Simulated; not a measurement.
System: interstitial Ca in beta Si3N4 (charge state +2). The step: a direct jump of one Ca atom; the atom moves 1.47 Å along (0.00, 0.00, -0.50) of the unit cell; the moving atom starts with neighbours N at 2.40, N at 2.42, N at 2.44, 3 N at 2.73, 2 N at 2.74, N at 2.75; 2 Si at 2.79, Si at 2.81, 2 Si at 3.11, 2 Si at 3.11 Å and ends with N at 2.40, N at 2.42, N at 2.44, 3 N at 2.73, 2 N at 2.74, N at 2.75; 2 Si at 2.79, Si at 2.81, 2 Si at 3.11, 2 Si at 3.11 Å. A PBE band (plane-wave PAW, the Γ point alone, 84 host sites, 22 SCF runs with any check of the saddle's order, static, no finite-size correction) gives a forward barrier of 0.17 eV. The saddle point's order was not checked, and it lies on a symmetry element of the cell, where a band can be held. The charge state is imposed; whether it is stable for some Fermi level was not computed. Sites that were not tried may lie lower.

Single points at the band's start and saddle point can refine it. Rough cost of one point, in units of the band's mean SCF on the same machine:

```tsv
Level	Cost of one point
PBE, a 2×2×2 k-point mesh shifted by half a step along c	about 9
r2SCAN at 500 eV, the Γ point alone	about 4
```

### Question
Which of these move the barrier by more than 0.1 eV, and how far does each move it?

### Answer
Not one does. PBE, a 2×2×2 k-point mesh shifted by half a step along c: -0.02 eV; r2SCAN at 500 eV, the Γ point alone: 0.00 eV. Each functional is compared with PBE at the same k-points.

The program is a quantum-chemistry and plane-wave code.
